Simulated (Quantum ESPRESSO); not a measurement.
## Quantum ESPRESSO run on CuAu (Pm, 2 atoms in the cell): self-consistent single point

Method: PBEsol, GBRV 1.5 ultrasoft (PBESOL) pseudopotentials (plane waves; Quantum ESPRESSO 7.5).

Input:

```fortran
&CONTROL
    calculation = 'scf',
    prefix = 'scf',
    outdir = './out',
    pseudo_dir = './',
    verbosity = 'high',
    tprnfor = .true.,
    tstress = .true.,
/
&SYSTEM
    ibrav = 0,
    nat = 2,
    ntyp = 2,
    ecutwfc = 50,
    ecutrho = 400,
    occupations = 'smearing',
    smearing = 'methfessel-paxton',
    degauss = 0.019992,
/
&ELECTRONS
    conv_thr = 1.0e-11,
    mixing_beta = 0.5,
/
ATOMIC_SPECIES
Cu    63.5460  cu_pbesol_v1.2.uspp.F.UPF
Au   196.9666  au_pbesol_v1.uspp.F.UPF
CELL_PARAMETERS {angstrom}
   2.8507000000     0.0000000000     0.0000000000
   0.0000000000     2.8507000000     0.0000000000
   0.0000000000     0.0000000000     3.5816100000
ATOMIC_POSITIONS {crystal}
Cu    0.5181090000    0.4999770000    0.5012510000
Au   -0.0181090000    0.0000230000   -0.0012510000
K_POINTS {automatic}
9 9 8  0 0 0
```

The program printed (abridged):

```
     G-vector sticks info
     --------------------
     sticks:   dense  smooth     PW     G-vecs:    dense   smooth      PW
     Sum         933     465    145                26559     9327    1657

     bravais-lattice index     =            0
     lattice parameter (alat)  =       5.3870  a.u.
     unit-cell volume          =     196.4165 (a.u.)^3
     number of atoms/cell      =            2
     number of atomic types    =            2
     number of electrons       =        30.00
     number of Kohn-Sham states=           19
     kinetic-energy cutoff     =      50.0000  Ry
     charge density cutoff     =     400.0000  Ry
     scf convergence threshold =      1.0E-11
     mixing beta               =       0.5000
     number of iterations used =            8  plain     mixing
     Exchange-correlation= SLA  PW   PSX  PSC
                           (   1   4  10   8   0   0   0)

     crystal axes: (cart. coord. in units of alat)
               a(1) = (   1.000000   0.000000   0.000000 )
               a(2) = (   0.000000   1.000000   0.000000 )
               a(3) = (   0.000000   0.000000   1.256397 )

     reciprocal axes: (cart. coord. in units 2 pi/alat)
               b(1) = (  1.000000  0.000000  0.000000 )
               b(2) = (  0.000000  1.000000  0.000000 )
               b(3) = (  0.000000  0.000000  0.795927 )

     ./cu_pbesol_v1.2.uspp.F.UPF
     Pseudo is Ultrasoft + core correction, Zval = 19.0
     Using radial grid of  867 points,  6 beta functions with:
     Q(r) pseudized with  8 coefficients,  rinner =    1.150   1.150   1.150
                                                       1.150   1.150

     ./au_pbesol_v1.uspp.F.UPF
     Pseudo is Ultrasoft + core correction, Zval = 11.0
     Using radial grid of  985 points,  7 beta functions with:
     Q(r) pseudized with  6 coefficients,  rinner =    1.900   1.900   1.900
                                                       1.900   1.900   1.900
                                                       1.900

     atomic species   valence    mass     pseudopotential
     Cu               19.00    63.54600     Cu( 1.00)
     Au               11.00   196.96660     Au( 1.00)

     No symmetry found

   Cartesian axes

     site n.     atom                  positions (alat units)
         1        Cu     tau(   1) = (   0.5181090   0.4999770   0.6297701  )
         2        Au     tau(   2) = (  -0.0181090   0.0000230  -0.0015718  )

   Crystallographic axes

     site n.     atom                  positions (cryst. coord.)
         1        Cu     tau(   1) = (  0.5181090  0.4999770  0.5012510  )
         2        Au     tau(   2) = ( -0.0181090  0.0000230 -0.0012510  )

     number of k points=   325  Methfessel-Paxton smearing, width (Ry)=  0.0200
                       cart. coord. in units 2pi/alat
        k(    1) = (   0.0000000   0.0000000   0.0000000), wk =   0.0030864
        k(    2) = (   0.0000000   0.0000000   0.0994909), wk =   0.0061728
        k(    3) = (   0.0000000   0.0000000   0.1989817), wk =   0.0061728
   [... 322 lines left out ...]

     Dense  grid:    26559 G-vectors     FFT dimensions: (  36,  36,  45)

     Smooth grid:     9327 G-vectors     FFT dimensions: (  25,  25,  32)

     Initial potential from superposition of free atoms

     starting charge      28.9999, renormalised to      30.0000

     Self-consistent Calculation

     iteration #  1     ecut=    50.00 Ry     beta= 0.50
     Davidson diagonalization with overlap

---- Real-time Memory Report at c_bands before calling an iterative solver
           199 MiB given to the printing process from OS
           140 MiB allocation reported by mallinfo(arena+hblkhd)
------------------
     ethr =  1.00E-02,  avg # of iterations =  3.0

     total energy              =    -517.83973918 Ry
     estimated scf accuracy    <       1.14708239 Ry

     iteration #  2     ecut=    50.00 Ry     beta= 0.50
     Davidson diagonalization with overlap

---- Real-time Memory Report at c_bands before calling an iterative solver
           317 MiB given to the printing process from OS
           153 MiB allocation reported by mallinfo(arena+hblkhd)
------------------
     ethr =  3.82E-03,  avg # of iterations =  2.1

     total energy              =    -518.17429843 Ry
     estimated scf accuracy    <       0.41701380 Ry

     iteration #  3     ecut=    50.00 Ry     beta= 0.50
     Davidson diagonalization with overlap

---- Real-time Memory Report at c_bands before calling an iterative solver
           317 MiB given to the printing process from OS
           153 MiB allocation reported by mallinfo(arena+hblkhd)
------------------
     ethr =  1.39E-03,  avg # of iterations =  2.0

     total energy              =    -518.24652909 Ry
     estimated scf accuracy    <       0.16056301 Ry

   [... 9 blocks of this kind left out ...]

     iteration # 13     ecut=    50.00 Ry     beta= 0.50
     Davidson diagonalization with overlap

---- Real-time Memory Report at c_bands before calling an iterative solver
           319 MiB given to the printing process from OS
           155 MiB allocation reported by mallinfo(arena+hblkhd)
------------------
     ethr =  1.94E-12,  avg # of iterations =  1.5

     total energy              =    -518.26907305 Ry
     estimated scf accuracy    <          1.2E-11 Ry

     iteration # 14     ecut=    50.00 Ry     beta= 0.50
     Davidson diagonalization with overlap

---- Real-time Memory Report at c_bands before calling an iterative solver
           319 MiB given to the printing process from OS
           155 MiB allocation reported by mallinfo(arena+hblkhd)
------------------
     ethr =  1.00E-13,  avg # of iterations =  3.1

     End of self-consistent calculation

          k = 0.0000 0.0000 0.0000 (  1199 PWs)   bands (ev):

   -96.3427 -53.9000 -53.8919 -53.8918   5.7496   9.0381   9.1692  11.4445
    11.4836  12.4200  12.8462  13.5128  13.9018  14.1074  14.1506  18.2337
    24.3433  24.9965  25.0898

     occupation numbers
     1.0000   1.0000   1.0000   1.0000   1.0000   1.0000   1.0000   1.0000
     1.0000   1.0000   1.0000   1.0000   1.0000   1.0000   1.0000  -0.0000
    -0.0000  -0.0000  -0.0000

          k = 0.0000 0.0000 0.0995 (  1163 PWs)   bands (ev):

   -96.3427 -53.9000 -53.8919 -53.8918   5.9539   9.0786   9.2416  11.4763
    11.5111  12.4515  12.7847  13.4622  13.8644  13.9938  14.0211  17.0548
    25.3971  25.4426  25.8621

     occupation numbers
     1.0000   1.0000   1.0000   1.0000   1.0000   1.0000   1.0000   1.0000
     1.0000   1.0000   1.0000   1.0000   1.0000   1.0000   1.0000  -0.0000
    -0.0000  -0.0000  -0.0000

   [... the blocks of all other k-points left out ...]

     the Fermi energy is    15.6587 ev

!    total energy              =    -518.26907305 Ry
     estimated scf accuracy    <          2.6E-12 Ry
     smearing contrib. (-TS)   =      -0.00006137 Ry
     internal energy E=F+TS    =    -518.26901168 Ry

     The total energy is F=E-TS. E is the sum of the following terms:
     one-electron contribution =    -301.13581912 Ry
     hartree contribution      =     175.45724663 Ry
     xc contribution           =    -100.37942485 Ry
     ewald contribution        =    -292.21101433 Ry

     convergence has been achieved in  14 iterations

     Forces acting on atoms (cartesian axes, Ry/au):

     atom    1 type  1   force =    -0.01480102    0.00001972   -0.00237977
     atom    2 type  2   force =     0.01480102   -0.00001972    0.00237977

     Total force =     0.021201     Total SCF correction =     0.000004

          total   stress  (Ry/bohr**3)                   (kbar)     P=      -41.86
  -0.00037137  -0.00000006   0.00000775          -54.63       -0.01        1.14
  -0.00000006  -0.00032915  -0.00000001           -0.01      -48.42       -0.00
   0.00000775  -0.00000001  -0.00015312            1.14       -0.00      -22.53

   JOB DONE.
```

The run converged in 14 iterations.

The starting cell comes from a database of computed structures (which also holds hypothetical and non-ambient phases and stackings), without a prior relaxation at this level. Its atoms were displaced at random from the sites of space group no. 123. Spin polarisation is off. With a pressure of about -4 GPa the cell is away from its equilibrium volume at this level.

Cost on one core of a shared machine: roughly 2 min.
